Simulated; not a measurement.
Start of a relaxation of hexagonal WC (1 0 0) on germanium (0 0 1) (film strained to the substrate, started from cuts of the bulks and a machine-learned relaxation; slabs Ge12 and W8C8, which can lie off the formulas), prepared with a machine-learned potential:

```
CELL_PARAMETERS angstrom
      4.07294     0.00000     0.12798
      0.00000     4.07294    -0.05259
      0.58229     1.64570    26.56888
ATOMIC_POSITIONS crystal
  Ge 0.16668 0.59282 0.03837
  Ge 0.69433 0.07316 0.03983
  Ge 0.59546 0.42768 0.17899
  Ge 0.11147 0.36174 0.12653
  Ge 0.05378 0.87566 0.28678
  Ge 0.57504 0.91137 0.23297
  Ge 0.48845 0.32480 0.39470
  Ge 0.01311 0.35583 0.34062
  Ge 0.89617 0.75951 0.50375
  Ge 0.41743 0.80650 0.44873
  Ge 0.55774 0.01521 0.57841
  Ge 0.12407 0.44067 0.57867
  W  0.05039 0.94963 0.68672
  W  0.54693 0.44920 0.68674
  C  0.81945 0.21702 0.62826
  C  0.31873 0.71659 0.62772
  W  0.26708 0.16980 0.78297
  W  0.76740 0.67017 0.78292
  C  0.03731 0.43934 0.71935
  C  0.53857 0.93874 0.71926
  W  0.48544 0.38946 0.87876
  W  0.98503 0.88844 0.87926
  C  0.25621 0.66045 0.81507
  C  0.75668 0.15990 0.81506
  W  0.69368 0.60010 0.97412
  W  0.20859 0.10965 0.97355
  C  0.47521 0.87854 0.91038
  C  0.97469 0.37876 0.91046
```

All values below come from PBE (plane waves to 420 eV, PAW). Spin–orbit coupling is left out; the runs are not spin-polarised. Its k-point mesh 8×8×1, Fermi–Dirac width 0.05 eV.

Held fixed: cell quantities a, b, gamma; free forces relaxed under 0.04 eV/Å.

Question: What does it relax into, and how much energy is released?

Answer: The energy falls by 0.556 eV, and the end has space group P1.

```
CELL_PARAMETERS angstrom
      4.07109     0.00047     0.17729
     -0.00102     4.07320    -0.02542
      0.90343     1.82304    26.58254
ATOMIC_POSITIONS crystal
  Ge 0.12463 0.60161 0.04025
  Ge 0.65135 0.05891 0.04806
  Ge 0.58766 0.42604 0.17829
  Ge 0.11350 0.31022 0.12664
  Ge 0.02413 0.86950 0.28801
  Ge 0.55165 0.90406 0.23373
  Ge 0.46984 0.32696 0.39686
  Ge 0.99743 0.34816 0.34243
  Ge 0.91286 0.78453 0.50698
  Ge 0.44124 0.80522 0.45157
  Ge 0.59561 0.04515 0.58000
  Ge 0.15345 0.46353 0.57985
  W  0.07422 0.95973 0.68519
  W  0.57138 0.45940 0.68527
  C  0.85185 0.23305 0.62814
  C  0.35298 0.73383 0.62630
  W  0.27439 0.17032 0.78113
  W  0.77443 0.67051 0.78133
  C  0.05534 0.44664 0.71803
  C  0.55725 0.94571 0.71804
  W  0.47654 0.38153 0.87625
  W  0.97575 0.88177 0.87686
  C  0.25749 0.65767 0.81367
  C  0.75844 0.15687 0.81358
  W  0.65444 0.56789 0.97164
  W  0.20016 0.11615 0.97057
  C  0.45884 0.86840 0.91015
  C  0.95827 0.36736 0.91014
```
